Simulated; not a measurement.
**Evanescent states of BaZrO₃ (Pm-3m, cubic perovskite, 5 atoms a cell, 14.9 Å³ an atom) along the normal of (111)**

Level of theory: r2SCAN (plane waves, PAW).

No gap correction and no spin-orbit coupling.

Energies count from the valence-band top; κ is the least over a 6×6 mesh across the current.

| E (eV) | κ (1/Å) | where |
|---|---|---|
| 0.09 | 0.153 | Γ |
| 0.27 | 0.232 | Γ |
| 0.45 | 0.262 | Γ |
| 0.63 | 0.287 | Γ |
| 0.81 | 0.306 | Γ |
| 0.99 | (withheld) | Γ |
| 1.17 | (withheld) | Γ |
| 1.35 | (withheld) | Γ |
| 1.53 | (withheld) | Γ |
| 1.71 | (withheld) | Γ |
| 1.89 | (withheld) | Γ |
| 2.07 | (withheld) | Γ |
| 2.25 | (withheld) | Γ |
| 2.43 | (withheld) | Γ |
| 2.61 | (withheld) | Γ |
| 2.79 | (withheld) | Γ |
| 2.97 | 0.267 | Γ |
| 3.15 | 0.241 | Γ |
| 3.33 | 0.206 | Γ |
| 3.51 | 0.157 | Γ |
| 3.69 | 0.060 | Γ |

**Question.** Complete the blanks.

**Answer.** 
- 0.99, κ (1/Å): 0.323
- 1.17, κ (1/Å): 0.337
- 1.35, κ (1/Å): 0.348
- 1.53, κ (1/Å): 0.351
- 1.71, κ (1/Å): 0.348
- 1.89, κ (1/Å): 0.344
- 2.07, κ (1/Å): 0.337
- 2.25, κ (1/Å): 0.329
- 2.43, κ (1/Å): 0.318
- 2.61, κ (1/Å): 0.305
- 2.79, κ (1/Å): 0.288
